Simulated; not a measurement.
# A computed series for PbI2: point defects

The parent structure is a 9-atom supercell of PbI2 in the CdI2 type structure (space group P-3m1, No. 164; a = 4.439 Å, c = 6.741 Å; layered) at its relaxed geometry.

One neutral defect a cell, atoms relaxed at fixed cell.

Computed with PBEsol-D3(BJ)/PAW, without spin-orbit coupling.

```json
[
 {"change": "perfect supercell", "pressure": "0.0 GPa", "largest displacement of a host atom from its site in the perfect cell": "–"},
 {"change": "Li interstitial (started 2.96 Å from the nearest host atom)", "pressure": "1.1 GPa", "largest displacement of a host atom from its site in the perfect cell": "0.15 Å"},
 {"change": "I interstitial (started 2.57 Å from the nearest host atom), symmetric start", "pressure": "3.3 GPa", "largest displacement of a host atom from its site in the perfect cell": "0.72 Å"},
 {"change": "Si on a Pb site", "pressure": "-1.2 GPa", "largest displacement of a host atom from its site in the perfect cell": "0.26 Å"}
]
```

The cell is small, so the values are those of an ordered compound at a high defect concentration; dilute-limit values will differ. A case with no gap was solved on a k-mesh chosen for an insulator, which is coarse for it. Defects with a symmetric start kept the site's symmetry and may sit on a saddle; the others started slightly shaken. Seeded moments were not kept for Li interstitial (started 2.96 Å from the nearest host atom), I interstitial (started 2.57 Å from the nearest host atom) and Si on a Pb site.
